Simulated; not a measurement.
**Sensitivity of a calculation on Cs2ZnFeC6N6 (P1, 16 atoms in the cell) to its settings**

```
CELL_PARAMETERS angstrom
      0.00000     5.22614     5.22614
      5.22614     0.00000     5.22614
      5.22614     5.22614     0.00000
ATOMIC_POSITIONS crystal
  Cs 0.26197 0.23736 0.24538
  Cs 0.75210 0.75975 0.74589
  Zn 0.49978 0.49177 0.50902
  Fe 0.99691 0.00925 0.01056
  C  0.82187 0.17288 0.81954
  C  0.17729 0.83070 0.17540
  C  0.81404 0.18685 0.17687
  C  0.18486 0.81721 0.82309
  C  0.81513 0.81587 0.18967
  C  0.18371 0.17541 0.80980
  N  0.70552 0.29340 0.29471
  N  0.29037 0.70226 0.69634
  N  0.29363 0.70085 0.29872
  N  0.70235 0.29790 0.71062
  N  0.29314 0.29425 0.70726
  N  0.70733 0.71430 0.28716
```

Base run A: HSE06, default PAW files made with PBE, self-consistent single point.

Its settings: basis.ecutwfc = 420 eV; kpoints.mp_grid.grid = 2 2 2; hamiltonian.xc = hse06; hamiltonian.pseudopotentials = {kind: paw} (the program's default PAW files); scf.occupations.method = fixed.

The starting cell comes from a database of computed structures (which also holds hypothetical and non-ambient phases and stackings), without a prior relaxation at this level. Its atoms were displaced at random from the sites of space group no. 225. The base run's pressure of about -3 GPa includes the effect of these displacements, which stretch or compress the stiff C–N bonds, so it doesn't show how far the cell is from its equilibrium volume. In the base run, forces exceed 1 eV/Å. The program's pressure includes its estimate of the finite-basis (Pulay) stress.

ΔF is the free energy per atom less that of run A. A dash stands where there is no value to compare (another energy zero or no entropy term, no result, no spin, no clean gap, or a mesh too coarse for one). Total energies depend on the potentials, the functional and any Hubbard or dispersion term, so they are compared only between runs that share all of them.

Run A gave: pressure (GPa) -3.31; largest force (eV/Å) 9.529; gap on the mesh (eV) 5.243; k-points 8.

Runs:
- B: hamiltonian.xc: hse06 → pbesol [PBEsol]
- C: hamiltonian.xc: hse06 → pbe0 [PBE0]
- D: kpoints.mp_grid.grid: 2 2 2 → 1 1 1
- E: kpoints.mp_grid.shift: default → 0 0 0.5
- F: scf.convergence.dr2_threshold: default (1e-07 eV) → 0.001 eV
- G: scf.mixing.algorithm: default (the program chose MSR1) → broyden; scf.mixing.ndim: default → 4
- H: scf.mixing.algorithm: default (the program chose MSR1) → anderson; scf.mixing.beta: default → 0.9

What does run B change against A?

The pressure goes from -3.31 to -3.50 GPa, the largest force goes from 9.529 to 11.21 eV/Å and the gap on the mesh goes from 5.243 to 3.541 eV.

What does run D change against A?

The free energy rises by 29.4 meV/atom, the pressure goes from -3.31 to -2.47 GPa, the largest force goes from 9.529 to 9.488 eV/Å and the gap on the mesh goes from 5.243 to 5.690 eV.

```csv
run,ΔF (meV/atom),pressure (GPa),largest force (eV/Å),gap on the mesh (eV),k-points
A,0.00,-3.31,9.529,5.243,8
B,–,-3.50,11.208,3.541,8
C,–,-3.37,9.477,6.012,8
D,29.4,-2.47,9.488,5.690,1
E,-0.30,-3.32,9.533,5.426,4
F,0.00,-3.31,9.529,5.243,8
G,0.00,-3.31,9.529,5.243,8
H,0.00,-3.31,9.529,5.243,8
```

Keys are those of the program.
